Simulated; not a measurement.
# Worked example: self-consistent single point of TlInTe₂ (I4/mcm, 8 atoms in the cell) in the unnamed code

Computed with PBEsol, harder PAW files (source: dft) made with PBE (plane waves; the unnamed code).

Input as run:

Unnamed-code input:
```yaml
crystal:
  lattice:
    - [-4.328070, 4.328070, 3.647850]
    - [4.328070, -4.328070, 3.647850]
    - [4.328070, 4.328070, -3.647850]
  atoms:
    - { symbol: Tl, position: [0.750000, 0.750000, 0.000000] }
    - { symbol: Tl, position: [0.250000, 0.250000, 0.000000] }
    - { symbol: In, position: [0.750000, 0.250000, 0.500000] }
    - { symbol: In, position: [0.250000, 0.750000, 0.500000] }
    - { symbol: Te, position: [0.177110, 0.677110, 0.854220] }
    - { symbol: Te, position: [0.822890, 0.322890, 0.145780] }
    - { symbol: Te, position: [0.677110, 0.822890, 0.500000] }
    - { symbol: Te, position: [0.322890, 0.177110, 0.500000] }
basis:
  ecutwfc: 710.0
kpoints:
  mp_grid:
    grid: [4, 4, 4]
hamiltonian:
  xc: pbesol
  pseudopotentials:
    kind: paw
    source: dft
scf:
  occupations:
    method: fixed
output:
  forces: true
  eigenvalues: true
  stress: true
```

Log, with long lists cut:

```
WARN dft: RAYON_NUM_THREADS=1 ignored (pool sized by the plan → 1); use --threads N
Pseudopotentials: kind: paw
Pseudopotential: Tl, paw, valence charge 21
Pseudopotential: In, paw, valence charge 21
Pseudopotential: Te, paw, valence charge 16
Crystal: 8 atoms, lattice volume = 273.329 Å³
Basis set: ecut = 710 eV, 11759 PW (Γ), exchange–correlation on 128×128×128 points (8 copies of the dense FFT grid, shifted against one another)
Bands: 89, of which v1, the nominal top of the filled ones, is band 74 counted from 1 (73 counted from 0)
Symmetry: 16 space group operations
Space group: I4/mcm (ITA 140), of the structure as read, at distance tolerance 6.5e-5 Å
k-points: 13 of 64
PAW frozen core: Tl, regenerated for the run's functional, and the local potential with it
PAW frozen core: In, regenerated for the run's functional, and the local potential with it
PAW frozen core: Te, regenerated for the run's functional, and the local potential with it
Initial density: superposition of atomic densities (chi_scale 0.1, normalization cell, long waves kept (reshape's long-wave potential 0.03 eV rms))
Initial wavefunctions: pseudopotential atomic-orbital guess
Eigensolver: davidson
Functional: x = pbesol(κ = 0.804, μ = 0.12345679012345678), c = pbesol(β = 0.046)
SCF iter   1: F=—  HF=-74212.111293 eV  |F-HF|=—  |Δ(HF+E_count)|=         —  Δρ=2.81e-2  dr2=2.89e0  ethr=3.10e-3  ⟨swp⟩=5.0  Hψ=3375  notcnv=0  defer=150
all-band conjugate gradients solve this SCF's bands
preconditioner: auto → Resta (q_TF=auto, 2.463 Å⁻¹)
SCF iter   2: F=—  HF=-74211.182437 eV  |F-HF|=—  |Δ(HF+E_count)|=   9.29e-1  Δρ=1.06e-2  dr2=4.13e-1  ethr=1.95e-3  ⟨swp⟩=2.5  Hψ=1758  notcnv=0  defer=166
SCF iter   3: F=—  HF=-74211.063104 eV  |F-HF|=—  |Δ(HF+E_count)|=   1.19e-1  Δρ=4.70e-3  dr2=5.14e-2  ethr=2.79e-4  ⟨swp⟩=2.8  Hψ=1450  notcnv=0  defer=169
SCF iter   4: F=—  HF=-74211.053291 eV  |F-HF|=—  |Δ(HF+E_count)|=   9.81e-3  Δρ=9.42e-4  dr2=1.85e-3  ethr=3.47e-5  ⟨swp⟩=3.0  Hψ=2339  notcnv=0  defer=169
SCF iter   5: F=—  HF=-74211.053220 eV  |F-HF|=—  |Δ(HF+E_count)|=   7.12e-5  Δρ=3.18e-4  dr2=2.78e-4  ethr=1.25e-6  ⟨swp⟩=2.0  Hψ=1884  notcnv=0  defer=169
SCF iter   6: F=—  HF=-74211.053323 eV  |F-HF|=—  |Δ(HF+E_count)|=   1.03e-4  Δρ=9.66e-5  dr2=1.91e-5  ethr=1.88e-7  ⟨swp⟩=2.0  Hψ=1999  notcnv=0  defer=169
SCF iter   7: F=—  HF=-74211.053856 eV  |F-HF|=—  |Δ(HF+E_count)|=   5.33e-4  Δρ=2.49e-5  dr2=1.48e-6  ethr=1.29e-8  ⟨swp⟩=2.2  Hψ=1989  notcnv=0  defer=167
SCF iter   8: F=-74211.053856 eV  HF=-74211.053856 eV  |F-HF|=3.89e-8  |Δ(HF+E_count)|=   2.84e-7  Δρ=7.09e-6  dr2=9.13e-8  ethr=6.76e-11  ⟨swp⟩=13.6  Hψ=8532  notcnv=0
SCF 1 converged in 8 iterations: F = -74211.053856 eV  dr2 = 9.13e-8
SCF converged after 8 iterations
Free energy (F): -74211.053856 eV
Harris-Foulkes:  -74211.053856 eV  (|F-HF|=3.89e-8)
Internal energy: -74211.053856 eV  (E = F + TS)
E sigma→0 (E₀):  -74211.053856 eV
Fermi energy:    8.540803 eV
--- Per-component energies (eV) ---
  E_band       = -3547.200375
  E_kinetic    = 5245.218256
  E_local      = -28482.268446  (includes V_loc(G=0)·N_el)
  E_nonlocal   = 3724.659624
  E_hartree    = 10676.754336
  E_xc         = -3394.523081
  E_vxc        = -1948.725817  (∫ρ·V_xc dr)
  E_paw        = -44818.521282  (= ΣΔE_a)
  E_vpaw       = -3439.631936  (= ΣTr[D̂ρ^β])
  E_aug_tail   = 0.000533  (compensation charges beyond the density's cutoff)
  E_ewald      = -17165.292100
  E_core_change = 2.918304  (= ΣΔE_core)
  E_smearing   = -0.000000  (= −TS)
  E_closure    = 0.000000  (closes the sum)
  Σ components = -74211.053856   (vs F -74211.053856, Δ=0.00e0)
--- Forces (eV/Å), atoms counted from 1 ---
  atom   1  Tl    -0.00000000    -0.00000000     0.00000000
  atom   2  Tl    -0.00000000     0.00000000     0.00000000
  atom   3  In    -0.00000000     0.00000000     0.00000000
  atom   4  In    -0.00000000    -0.00000000     0.00000000
  atom   5  Te     0.06049870     0.06049870     0.00000000
  atom   6  Te    -0.06049870    -0.06049870     0.00000000
  atom   7  Te    -0.06049870     0.06049870    -0.00000000
  atom   8  Te     0.06049870    -0.06049870    -0.00000000
  max |Σ_I F_I| component: 2.08e-17 eV/Å
--- Stress (GPa, compression-positive) ---
       -1.419944       0.000000       0.000000
        0.000000      -1.419944       0.000000
       -0.000000      -0.000000      -1.695625
  P = ⅓ Tr σ = -1.5118 GPa (-15.118 kbar)
  The stress holds the Pulay correction. Without it, at fixed plane waves, as pw.x and ABINIT print it: P = -1.5172 GPa
--- Band table (eV; the first three rows and the last of 13) ---
  k-point 0: bands = ["-117.6540", "-117.6540", "-106.6258", "-106.6258", "-65.1372", "-65.1372", "-65.1372", "-65.1372", "-65.1332", "-65.1322", "-62.7434", "-62.7419", "-62.7238", "-62.7238", "-62.7237", "-62.7237", "-27.5787", "-27.5787", [...]
  k-point 1: bands = ["-117.6540", "-117.6540", "-106.6258", "-106.6258", "-65.1372", "-65.1372", "-65.1372", "-65.1372", "-65.1332", "-65.1322", "-62.7434", "-62.7419", "-62.7238", "-62.7238", "-62.7237", "-62.7237", "-27.5788", "-27.5787", [...]
  k-point 2: bands = ["-117.6540", "-117.6540", "-106.6258", "-106.6258", "-65.1372", "-65.1372", "-65.1372", "-65.1372", "-65.1332", "-65.1322", "-62.7434", "-62.7419", "-62.7238", "-62.7238", "-62.7237", "-62.7237", "-27.5789", "-27.5787", [...]
  k-point 12: bands = ["-117.6540", "-117.6540", "-106.6258", "-106.6258", "-65.1372", "-65.1372", "-65.1372", "-65.1372", "-65.1332", "-65.1322", "-62.7434", "-62.7419", "-62.7238", "-62.7238", "-62.7237", "-62.7237", "-27.5790", "-27.5787", [...]
```

The run converged in 8 iterations.

The starting cell comes from a database of computed structures (which also holds hypothetical and non-ambient phases and stackings), without a prior relaxation at this level. Spin-orbit coupling is off. The unnamed code's pressure includes its estimate of the finite-basis (Pulay) stress.

Cost on one core of a shared machine: roughly 60 s.
